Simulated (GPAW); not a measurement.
**GPAW on CoO (Fm-3m, 4 atoms in the cell)**

A self-consistent loop that failed, and attempts to fix it. Method: DFT PBE, plane waves, GPAW PAW datasets PBE (gpaw-data 1.0.1).

Input:

```python
from ase import Atoms
from ase.units import GPa
from gpaw import GPAW, PW, FermiDirac

atoms = Atoms(['Co', 'Co', 'O', 'O'],
              cell=[[4.238700, 2.119350, 2.119350],
                    [2.119350, 4.238700, 2.119350],
                    [2.119350, 2.119350, 4.238700]],
              scaled_positions=[[0.000000, 0.000000, 0.000000],
                                [0.500000, 0.500000, 0.500000],
                                [0.250000, 0.250000, 0.250000],
                                [0.750000, 0.750000, 0.750000]],
              pbc=True)

atoms.set_initial_magnetic_moments([3.0, -3.0, 0.0, 0.0])

calc = GPAW(spinpol=True,
            mode=PW(950),
            xc='PBE',
            kpts={'size': (4, 4, 4), 'gamma': True},
            occupations=FermiDirac(0.05),
            nbands=-6,
            convergence={'forces': 0.001, 'bands': -4},
            symmetry={'symmorphic': False, 'tolerance': 0.0005},
            maxiter=120,
            txt='-')

atoms.calc = calc

energy = atoms.get_potential_energy()
print('Energy (eV):', round(energy, 6))
forces = atoms.get_forces()
print('Forces (eV/Ang):')
print(forces.round(5))
stress = atoms.get_stress()
print('Stress (GPa, Voigt):', (stress / GPa).round(4))
```

Log, with long lists cut:

```
     iter     time        total  log10-change:         magmom
                         energy   eigst   dens  force
iter:   1 --:--:--   -30.006571   +0.30                  +0.0000
iter:   2 --:--:--   -30.042133   -0.94  -1.08           +0.0000
iter:   3 --:--:--   -29.259590   -0.85  -1.14           -0.0000
iter:   4 --:--:--   -29.241673   -2.21  -1.46           +0.0000
iter:   5 --:--:--   -29.388089   -1.11  -1.50           -0.0000
   [... 2 lines left out ...]
iter:   8 --:--:--   -29.223599   -2.27  -2.29           +0.0000
iter:   9 --:--:--   -29.234154   -2.88  -2.48           -0.0000
iter:  10 --:--:--   -29.218793   -2.84  -2.29           +0.0000
iter:  11 --:--:--   -29.216461   -3.81  -2.97           +0.0000
   [... lines left out ...]
iter: 119 --:--:--   -29.228322c  -3.95  -2.74           +0.1209
iter: 120 --:--:--   -29.227310c  -5.11  -2.87           +0.1260

Did not converge!

Here are some tips:

1) Make sure the geometry and spin-state is physically sound.
2) Use less aggressive density mixing.
3) Solve the eigenvalue problem more accurately at each scf-step.
4) Use a smoother distribution function for the occupation numbers.
5) Try adding more empty states.
6) Use enough k-points.
7) Don't let your structure optimization algorithm take too large steps.
8) Solve the Poisson equation more accurately.
9) Better initial guess for the wave functions.

See details here:

    https://gpaw.readthedocs.io/documentation/convergence.html
Traceback (most recent call last):
   [... frames left out ...]
gpaw.KohnShamConvergenceError: Did not converge!  See text output for help.
```

Question: Which changes of the SCF settings fix it?

Answer: Several could match; the one computed here: Convergence came with: occupations.width: 0.05 eV → 0.2 eV. This also changes the result: the free energy is -29.59 eV per cell, against -29.28 eV extrapolated to zero width. PBE without a Hubbard U also describes CoO poorly, as a metal where the real oxide is an insulator.

```csv
change,ending,iterations,free energy including smearing entropy (eV/atom),net moment (μB/atom)
mixer.method: default → sum2,not converged,120,–,–
mixer.beta: default → 0.01,not converged,120,–,–
mixer.beta: default → 0.05; mixer.weight: default → 20,not converged,120,–,–
"eigensolver: default → {name: rmm-diis, niter: 5}",not converged,120,–,–
occupations.width: 0.05 eV → 0.2 eV,converged,52,-7.3978,0.00
```

The starting cell has typed, rounded lattice constants, without a prior relaxation at this level. Its lattice was rescaled by up to half a per cent.
